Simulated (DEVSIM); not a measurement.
Structure: Pt/Ta2O5/n-Si capacitor, at 300 K.

| layer (left to right) | material | thickness (nm) | Nd (cm⁻³) |
|---|---|---|---|
| 1 | Ta2O5 | 16.0 | - |
| 2 | Si | 860 | 4.5e17 |

Metal gate on the left, work function 5.6 eV. Fixed charge at the semiconductor interface -3.2e10 cm⁻² (in units of +e); no interface traps.

Constants are typed, rounded textbook-type inputs, not results; the design itself was drawn at random and stands for no fabricated device. Values at 300 K.

| parameter | Ta2O5 | Si |
|---|---|---|
| gap (eV) | 4.4 | 1.124 |
| affinity (eV) | 3.3 | 4.05 |
| permittivity | 24 | 11.7 |
| Nc (cm⁻³) | - | 2.86e19 |
| Nv (cm⁻³) | - | 3.1e19 |

Model (solved in DEVSIM): 1D Poisson equation in equilibrium, Boltzmann statistics, complete ionisation; no quantum confinement or tunnelling. Metal contacts follow the ideal Schottky-Mott rule: no Fermi-level pinning, no interface dipoles.

**Question.** Tabulate band edges, carrier densities and field at 0.7 V on the gate.

**Answer.** Energies count from the Fermi level of the right contact; mesh points crowd at the junctions.

```tsv
x (μm)	Ec (eV)	Ev (eV)	n (cm⁻³)	p (cm⁻³)	field (V/cm)
0.000	1.600	-2.800	< 1e2	< 1e2	-130000
0.001139	1.585	-2.815	< 1e2	< 1e2	-130000
0.003227	1.559	-2.841	< 1e2	< 1e2	-130000
0.007058	1.510	-2.890	< 1e2	< 1e2	-130000
0.01268	1.438	-2.962	< 1e2	< 1e2	-130000
0.01481	1.411	-2.989	< 1e2	< 1e2	-130000
0.01597	1.396	-3.004	< 1e2	< 1e2	-170000
0.01774	0.600	-0.524	2.4e9	4.9e10	-250000
0.02073	0.527	-0.597	4.0e10	2.9e9	-230000
0.02683	0.397	-0.727	6.1e12	1.9e7	-190000
0.03922	0.213	-0.911	7.6e15	15000	-110000
0.07984	0.108	-1.016	4.5e17	260	-440
0.1470	0.107	-1.017	4.5e17	260	≈ 0
0.2838	0.107	-1.017	4.5e17	260	≈ 0
0.6086	0.107	-1.017	4.5e17	260	≈ 0
0.7451	0.107	-1.017	4.5e17	260	≈ 0
0.8122	0.107	-1.017	4.5e17	260	≈ 0
0.8452	0.107	-1.017	4.5e17	260	≈ 0
0.8648	0.107	-1.017	4.5e17	260	≈ 0
0.8711	0.107	-1.017	4.5e17	260	≈ 0
0.8742	0.107	-1.017	4.5e17	260	≈ 0
0.8760	0.107	-1.017	4.5e17	260	≈ 0
```
